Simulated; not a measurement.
## SnTe: biaxial strain +2.50 %, plane normal [111], relaxed out of plane

Take SnTe in the rock salt structure (space group Fm-3m, No. 225; a = 6.4093 Å) as the base. Axes: x, y, z lie along the cube axes.

The change: tensile biaxial strain of 2.50 % in the plane normal to [111], as in epitaxy on a mismatched substrate; the out-of-plane cell vector and the atoms relax.

Level of theory: PBE (PAW, scalar-relativistic without spin-orbit coupling). Γ-centred 13×13×13 mesh, Fermi–Dirac width 0.05 eV.

The volume per atom grows by 0.85 Å³, from 32.91 Å³ to 33.76 Å³ and the space group becomes R-3m (No. 166) (base: Fm-3m (No. 225)). The shortest interatomic distance grows by 0.029 Å, from 3.205 Å to 3.234 Å and the energy goes up by 7.8 meV/atom. The pressure (mean of the normal stresses, compression positive) goes from zero to -1.0 GPa and the band gap becomes zero (base: 0.05 eV). The out-of-plane strain amounts to -2.36 % (rough) and the mean in-plane stress (compression positive) comes out as -1.5 GPa (rough).

Final structure (turned so that z lies along the plane normal):

```
CELL_PARAMETERS angstrom
      4.64534     0.00000     0.00000
      2.32267     4.02298     0.00000
      2.32267    -1.34099     3.61299
ATOMIC_POSITIONS crystal
  Sn 0.00000 0.00000 0.00000
  Te 0.00000 0.50000 0.50000
```

Cost of the whole job for the changed cell (relaxation, final SCF and bands): around 50 core-seconds (rough).

Without a gap, meshes like the base's 13×13×13 leave anisotropic stresses uncertain by several tenths of a GPa, and small strain energies with them. Spin-orbit coupling, missing from the scalar runs, can matter with Te. Stability against distortions was not tested. All final runs are without spin polarisation. The zero or small gap of SnTe can change with the level of theory.
